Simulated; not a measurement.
Starting structure for the (221) surface of germanium, no caps (bottom of the slab: built like the top, H on every dangling bond, free).

```xyz
48
Lattice="8.1459 0.0000 0.0000 0.0000 12.2188 0.0000 0.0000 0.0000 27.0000" Properties=species:S:1:pos:R:3 pbc="T T T"
Ge     4.0729     7.4670     9.6954
Ge     0.0000     7.4670     9.6954
Ge     2.0365     8.8247    10.1754
Ge     6.1094     8.8247    10.1754
Ge     6.1094     4.0729    10.6554
Ge     2.0365     4.0729    10.6554
Ge     4.0729     5.4306    11.1354
Ge     0.0000     5.4306    11.1354
Ge     0.0000     0.6788    11.6154
Ge     4.0729     0.6788    11.6154
Ge     6.1094     2.0365    12.0954
Ge     2.0365     2.0365    12.0954
Ge     2.0365     9.5035    12.5754
Ge     6.1094     9.5035    12.5754
Ge     0.0000    10.8612    13.0554
Ge     4.0729    10.8612    13.0554
Ge     4.0729     6.1094    13.5354
Ge     0.0000     6.1094    13.5354
Ge     2.0365     7.4670    14.0154
Ge     6.1094     7.4670    14.0154
Ge     6.1094     2.7153    14.4954
Ge     2.0365     2.7153    14.4954
Ge     4.0729     4.0729    14.9754
Ge     0.0000     4.0729    14.9754
Ge     0.0000    11.5400    15.4554
Ge     4.0729    11.5400    15.4554
Ge     6.1094     0.6788    15.9354
Ge     2.0365     0.6788    15.9354
Ge     2.0365     8.1459    16.4154
Ge     6.1094     8.1459    16.4154
Ge     0.0000     9.5035    16.8954
Ge     4.0729     9.5035    16.8954
Ge     4.0729     4.7518    17.3754
Ge     0.0000     4.7518    17.3754
Ge     2.0365     6.1094    17.8554
Ge     6.1094     6.1094    17.8554
Ge     6.1094     1.3576    18.3354
Ge     2.0365     1.3576    18.3354
Ge     4.0729     2.7153    18.8154
Ge     0.0000     2.7153    18.8154
H      4.0729     7.0397     8.1846
H      0.0000     7.0397     8.1846
H      2.0365    10.1066     9.2689
H      6.1094    10.1066     9.2689
H      6.1094     3.6456     9.1446
H      2.0365     3.6456     9.1446
H      0.0000     0.2515    10.1046
H      4.0729     0.2515    10.1046
```

Computed with PBE (plane waves to 420 eV, PAW).

Model: 48-atom slab, 10.6 Å thick at the start with caps and adatoms (thin: gaps and levels are the slab's own), 4x3x1 mesh, Fermi-Dirac 0.025 eV, dipole correction, 8 atoms held, the rest relaxed; symmetry of the start imposed; no spin (no spin-polarised run to compare, though such a face may carry moments), no spin-orbit, no U. Held atoms (counted from 1): 17, 18, 19, 20, 21, 22, 23, 24.

Task: Which atoms move most when this structure relaxes, how far, and what energy is gained?

Result: the energy falls by 1.52 eV. It is one candidate, not shown to be the stable structure of the face. Moves over a fifth of the largest (Å, atoms counted from 1):

| atom | Δx | Δy | Δz |
|---|---|---|---|
| Ge39 | 0.00 | -0.26 | -0.68 |
| Ge40 | 0.00 | -0.26 | -0.68 |
| Ge35 | 0.00 | 0.13 | -0.62 |
| Ge36 | 0.00 | 0.13 | -0.62 |
| Ge31 | 0.00 | 0.20 | 0.45 |
| Ge32 | 0.00 | 0.20 | 0.45 |
| Ge29 | 0.00 | 0.39 | -0.04 |
| Ge30 | 0.00 | 0.39 | -0.04 |
| Ge37 | 0.00 | -0.29 | 0.16 |
| Ge38 | 0.00 | -0.29 | 0.16 |

Path of the relaxation:

```tsv
step	E − E_final (eV)	largest force component (eV/Å)
1	1.520	0.506
3	1.237	0.266
5	0.839	0.621
7	0.397	0.472
8	0.194	0.407
10	0.034	0.139
12	0.002	0.052
14	0.000	0.011
```
